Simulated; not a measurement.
```yaml
crystal:
  lattice:
    - [4.07765, 0.00000, 0.00000]
    - [0.00000, 5.75065, 0.00000]
    - [0.00000, 0.00000, 8.48119]
  atoms:
    - { symbol: Ga, position: [0.00000, 0.98315, 0.00000] }
    - { symbol: As, position: [0.50000, 0.22396, 0.00000] }
    - { symbol: In, position: [0.50000, 0.50083, 0.24715] }
    - { symbol: P, position: [0.00000, 0.76381, 0.24016] }
    - { symbol: In, position: [0.00000, 0.00104, 0.50000] }
    - { symbol: P, position: [0.50000, 0.26258, 0.50000] }
    - { symbol: In, position: [0.50000, 0.50083, 0.75285] }
    - { symbol: P, position: [0.00000, 0.76381, 0.75984] }
```

Method: PBE (plane waves to 420 eV, PAW). Scalar-relativistic, without spin–orbit coupling; PBE gaps are too small against experiment. Its k-point mesh 8×6×4, Fermi–Dirac width 0.01 eV.

Q: This cell holds two materials in layers. Name them, and give its gap.

A: A (110) superlattice of 1 layers of GaAs and 3 of InP (both in the zinc blende type), in-plane lattice that of Ge; the cell holds Ga1As1In3P3; the substrate's cell, relaxed on its own mesh, departs from cubic by 0.3 %.
```
Property                                                                                           Value
-----------------------------------------------------------------------  -------------------------------
strain of bulk GaAs held on this lattice, in plane and along the normal  +0.37 and +0.09 %, then -0.12 %
strain of bulk InP held on this lattice, in plane and along the normal   -3.23 and -3.50 %, then +2.58 %
PBE gap of the superlattice on the k-point mesh                                                  0.40 eV
```
